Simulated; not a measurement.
**Al on the 1x1 (100) surface of rock-salt TiC (cut with top plane C + Ti), one in a 2x1 cell, started at the site 'top C'**

Computed with PBE (plane waves to 420 eV, PAW).

Model: 17-atom slab, 6.6 Å thick at the start under the adsorbate (thin: gaps and levels are the slab's own), 5x10x1 mesh, Fermi-Dirac 0.1 eV, dipole correction, 8 atoms held, the rest relaxed; held to the start's symmetry, so lower structures may exist; no spin, no spin-orbit, no U, no dispersion correction. The cell repeats every 3.06 Å along its short side, so the Al atoms form close-packed rows and the adsorption energy includes Al–Al bonding; it isn't that of a lone adatom. At the end it sits right above a C atom, with four Ti atoms farther off at equal distances. In PBE it is, or lies within 0.03 eV of, the lowest of the starts that converged.

```
Quantity                                                                                                                 Result
--------------------------------------------------------------------------------------  ---------------------------------------
adsorption energy against an atom of fcc Al                                                                             0.20 eV
work function of the top face                                                                                           4.44 eV
change of the work function                                                                                           -0.009 eV
change of the step from the bottom to the top vacuum level, against the clean slab                                    -0.041 eV
energy released by relaxation                                                                                          0.042 eV
height of the binding atom over the mean of the host atoms within 0.3 Å of the top one                                  2.064 Å
nearest host atoms of the binding atom                                                           C at 1.98 Å, four Ti at 3.06 Å
largest move of a host atom                                                                                              0.04 Å
cost                                                                                              around 5 core-minutes (rough)
```

A negative adsorption energy means that the adsorbate is more stable on the surface than in its reference.
